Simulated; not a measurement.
Where the default PAW files enter, the runs use the earlier of the program's two default sets.

```xyz
2
Lattice="3.8493 0.0000 0.0000 0.0000 3.8493 0.0000 1.9246 -1.9246 2.7218" Properties=species:S:1:pos:R:3 pbc="T T T"
Si     3.8493     1.9246     1.3609
Si     0.0000     0.0000     0.0000
```

Space group of this cell: Fd-3m, diamond. The cell is taken as given.

The current runs along the normal of the first two printed vectors, the (001) plane. All runs by the program, plane waves and PAW, without spin-orbit coupling; the base is r2SCAN.

| run | mean pressure (GPa) | gap (eV) | mid-gap κ (1/Å) |
|---|---|---|---|
| base | 0.0 | 0.77 | 0.125 |
| all lengths scaled by 0.98 | 6.7 | 0.66 | 0.124 |
| all lengths scaled by 1.02 | -5.1 | 0.87 | 0.120 |
| lda in place of r2scan | -2.1 | 0.48 | … |
| lengths across the current scaled by 1.02, ions clamped | -3.5 | 0.62 | 0.107 |
| lengths along the current scaled by 0.97, ions clamped | 3.1 | … | … |
| lengths along the current scaled by 1.03, ions clamped | -2.7 | 0.66 | … |
| pbesol in place of r2scan | -0.5 | 0.48 | 0.097 |

Q: What belongs in the gaps?

A: 
- lda in place of r2scan, mid-gap κ (1/Å): 0.096
- lengths along the current scaled by 0.97, ions clamped, gap (eV): 0.37
- lengths along the current scaled by 0.97, ions clamped, mid-gap κ (1/Å): 0.093
- lengths along the current scaled by 1.03, ions clamped, mid-gap κ (1/Å): 0.129
